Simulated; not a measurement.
**Response to strain in Mg2Ge**

Base system: Mg2Ge in the anti-fluorite structure (space group Fm-3m, No. 225; a = 6.4212 Å). Axes: x, y, z lie along the cube axes.

Strains are applied to the cell and any free atomic positions relax; under biaxial strain the out-of-plane vector relaxes too.

All numbers come from PBE, no spin-orbit coupling.

Notes on the quantities. energy relative to the base: free energy F.

```csv
change,band gap,volume per atom,space group,energy relative to the base
base,0.17 eV,22.06 Å³,Fm-3m (No. 225),0 meV/atom
"biaxial strain −2.30 %, plane normal [001], relaxed out of plane",zero,21.26 Å³,I4/mmm (No. 139),+9.2 meV/atom
"biaxial strain +0.45 %, plane normal [001], relaxed out of plane",___,22.22 Å³,I4/mmm (No. 139),___
"biaxial strain +3.20 %, plane normal [001], relaxed out of plane",zero,23.22 Å³,I4/mmm (No. 139),___
"biaxial strain −1.65 %, plane normal [110], relaxed out of plane",zero,21.50 Å³,Immm (No. 71),+4.6 meV/atom
"biaxial strain −0.88 %, plane normal [111], relaxed out of plane",0.12 eV,21.76 Å³,R-3m (No. 166),___
isotropic strain +2.10 %,0.22 eV,23.48 Å³,Fm-3m (No. 225),+13 meV/atom
uniaxial strain ε_xx = −2.62 %,zero,21.49 Å³,I4/mmm (No. 139),+5.3 meV/atom
uniaxial strain ε_xx = −1.74 %,0.05 eV,21.68 Å³,I4/mmm (No. 139),+2.3 meV/atom
uniaxial strain ε_xx = +0.28 %,0.16 eV,22.13 Å³,I4/mmm (No. 139),+0.1 meV/atom
```

Task: Fill in the withheld entries from the trend.

Result: 
- biaxial strain +0.45 %, plane normal [001], relaxed out of plane, band gap: 0.14 eV
- biaxial strain +0.45 %, plane normal [001], relaxed out of plane, energy relative to the base: +0.3 meV/atom
- biaxial strain +3.20 %, plane normal [001], relaxed out of plane, energy relative to the base: +16 meV/atom
- biaxial strain −0.88 %, plane normal [111], relaxed out of plane, energy relative to the base: +1.3 meV/atom

The mesh was chosen for an insulator and is coarse for the gapless case. No phonon test of stability was made. All final runs are without spin polarisation. Gaps under 0.05 eV, about the width of the smearing, are given as zero. A zero or small gap of Mg2Ge can be the functional's error rather than a property of the material.
